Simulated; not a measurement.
A free linear chain of Hf atoms, relaxed period 5.226 Å (two evenly spaced atoms), atoms relaxed at each strain.

```tsv
strain	energy (meV a period)	axial force (nN)
-0.015	+12.0	-0.48
+0.015	+10.9	+0.43
```

Calculation: PBE (plane waves to 420 eV, PAW). Mesh 1×1×58. Collinear spin, started with parallel moments, which vanish. One-dimensional cell, images about 11 Å apart. A hypothetical model. Only distortions within the start's symmetry and period were free. Pairing along the axis, which can open a gap, is among the distortions not tried. Values not marked SOC lack spin–orbit coupling. Buckling under compression is shut out by symmetry and the short period. Energies are free energies at a Fermi–Dirac width of 0.02 eV, from the unstrained cell.

Q: Work out the axial stiffness dF/dε in two ways.

A: From the forces: (+0.43 − (-0.48))/0.030 = 30.3 nN. From the energies: (E₊ + E₋)/(ε² c) = 0.0229 eV/(0.015² × 5.226 Å) = 19.48 eV/Å = 31.2 nN. The two agree to within 4 %.
